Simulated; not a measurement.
**How the band gap of InGaAs2 (P-4m2, No. 115; start mp-1223781) moves with the method**

No measured value is used here.

```tsv
level (code)	value (eV)
LDA	0.00
r²SCAN+SOC	0.24 (direct)
```

Computed values are for a static lattice. Spin–orbit coupling is included only where a level's name says +SOC; with heavier elements it mostly lowers gaps and can invert bands. A gap of zero means that the bands touch or overlap; how far they overlap is not shown.  r²SCAN+SOC: the gap is read on the k mesh or supercell of the run alone and can be too large. Values are at the PBEsol cell. Cutoffs differ between the levels. The program's density-functional and Hartree–Fock values are scalar-relativistic unless marked +SOC, with PAW data made under PBE.

A start named mp-… is a Materials Project structure, which can be a computed phase never made.

The program is a quantum-chemistry and plane-wave code.
